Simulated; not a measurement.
**Response to strain in NaF**

The parent structure is NaF in the rock salt structure (space group Fm-3m, No. 225; a = 4.629 Å). Axes: x, y, z lie along the cube axes.

Strains are applied to the cell and any free atomic positions relax; under biaxial strain the out-of-plane vector relaxes too.

Level of theory: PBEsol (plane waves to 420 eV, PAW, spin-orbit coupling left out).

Notes on the quantities. in-plane stress: mean in-plane stress (compression positive).

```json
[
 {"case": "base", "ratio −ε⊥/ε∥": "–", "shortest interatomic distance": "2.315 Å", "in-plane stress": "–"},
 {"case": "biaxial strain −2.50 %, plane normal [111], relaxed out of plane", "ratio −ε⊥/ε∥": "0.71", "shortest interatomic distance": "2.290 Å", "in-plane stress": "+2.6 GPa"},
 {"case": "biaxial strain −2.08 %, plane normal [111], relaxed out of plane", "ratio −ε⊥/ε∥": "0.71", "shortest interatomic distance": "2.294 Å", "in-plane stress": "+2.1 GPa"},
 {"case": "biaxial strain −1.67 %, plane normal [111], relaxed out of plane", "ratio −ε⊥/ε∥": "0.71", "shortest interatomic distance": "2.298 Å", "in-plane stress": "+1.7 GPa"},
 {"case": "biaxial strain −0.83 %, plane normal [111], relaxed out of plane", "ratio −ε⊥/ε∥": "0.71", "shortest interatomic distance": "2.306 Å", "in-plane stress": "…"},
 {"case": "biaxial strain +0.42 %, plane normal [111], relaxed out of plane", "ratio −ε⊥/ε∥": "–", "shortest interatomic distance": "2.319 Å", "in-plane stress": "-0.4 GPa"},
 {"case": "biaxial strain +1.25 %, plane normal [111], relaxed out of plane", "ratio −ε⊥/ε∥": "0.72", "shortest interatomic distance": "…", "in-plane stress": "-1.1 GPa"},
 {"case": "biaxial strain +1.67 %, plane normal [111], relaxed out of plane", "ratio −ε⊥/ε∥": "0.72", "shortest interatomic distance": "2.331 Å", "in-plane stress": "-1.5 GPa"},
 {"case": "biaxial strain +2.08 %, plane normal [111], relaxed out of plane", "ratio −ε⊥/ε∥": "0.72", "shortest interatomic distance": "2.335 Å", "in-plane stress": "-1.8 GPa"},
 {"case": "biaxial strain +2.50 %, plane normal [111], relaxed out of plane", "ratio −ε⊥/ε∥": "0.72", "shortest interatomic distance": "2.340 Å", "in-plane stress": "-2.1 GPa"}
]
```

Task: What belongs in the blanks?

Result: 
- biaxial strain −0.83 %, plane normal [111], relaxed out of plane, in-plane stress: +0.8 GPa
- biaxial strain +1.25 %, plane normal [111], relaxed out of plane, shortest interatomic distance: 2.327 Å

Whether these cells are dynamically stable was not tested.

The program is an electronic-structure code.
